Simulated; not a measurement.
```yaml
crystal:
  lattice:
    - [4.21475, 0.00000, 0.00000]
    - [0.00000, 5.95575, 0.00000]
    - [0.00000, 0.00000, 29.43889]
  atoms:
    - { symbol: Ga, position: [0.00000, 0.02622, 0.00809] }
    - { symbol: As, position: [0.50000, 0.25095, 0.99745] }
    - { symbol: Ga, position: [0.50000, 0.48967, 0.06722] }
    - { symbol: As, position: [0.00000, 0.73347, 0.06853] }
    - { symbol: Ga, position: [0.00000, 0.99279, 0.13638] }
    - { symbol: As, position: [0.50000, 0.23764, 0.13595] }
    - { symbol: Ga, position: [0.50000, 0.49138, 0.20407] }
    - { symbol: As, position: [0.00000, 0.73611, 0.20407] }
    - { symbol: Ga, position: [0.00000, 0.99279, 0.27176] }
    - { symbol: As, position: [0.50000, 0.23764, 0.27219] }
    - { symbol: Ga, position: [0.50000, 0.48967, 0.34092] }
    - { symbol: As, position: [0.00000, 0.73347, 0.33961] }
    - { symbol: Ga, position: [0.00000, 0.02622, 0.40004] }
    - { symbol: As, position: [0.50000, 0.25095, 0.41069] }
    - { symbol: Cu, position: [0.50000, 0.47918, 0.47554] }
    - { symbol: I, position: [0.00000, 0.75450, 0.48198] }
    - { symbol: Cu, position: [0.00000, 0.00528, 0.55529] }
    - { symbol: I, position: [0.50000, 0.26401, 0.55533] }
    - { symbol: Cu, position: [0.50000, 0.50452, 0.62961] }
    - { symbol: I, position: [0.00000, 0.76344, 0.62977] }
    - { symbol: Cu, position: [0.00000, 0.00550, 0.70407] }
    - { symbol: I, position: [0.50000, 0.26368, 0.70407] }
    - { symbol: Cu, position: [0.50000, 0.50452, 0.77853] }
    - { symbol: I, position: [0.00000, 0.76344, 0.77837] }
    - { symbol: Cu, position: [0.00000, 0.00528, 0.85285] }
    - { symbol: I, position: [0.50000, 0.26401, 0.85281] }
    - { symbol: Cu, position: [0.50000, 0.47918, 0.93260] }
    - { symbol: I, position: [0.00000, 0.75450, 0.92616] }
```

Computed with PBE (plane waves to 420 eV, PAW). No spin–orbit coupling; PBE gaps are too small against experiment; with elements this heavy it can move edges by tenths of an eV. Its k-point mesh 7×5×1, Fermi–Dirac width 0.01 eV.

Problem. This cell holds two materials in layers. Name them, and give its gap.

Solution. A (110) superlattice of 7 layers of GaAs and 7 of CuI (both in the zinc blende type), in-plane lattice that of InP; the cell holds Ga7As7Cu7I7.
| Property | Value |
|---|---|
| strain of bulk GaAs held on this lattice, in plane and along the normal | +3.74 and +3.66 %, then -1.51 % |
| strain of bulk CuI held on this lattice, in plane and along the normal | -1.96 and -2.04 %, then +1.73 % |
| PBE gap of the superlattice over the mesh and listed points off it | 0.08 eV |
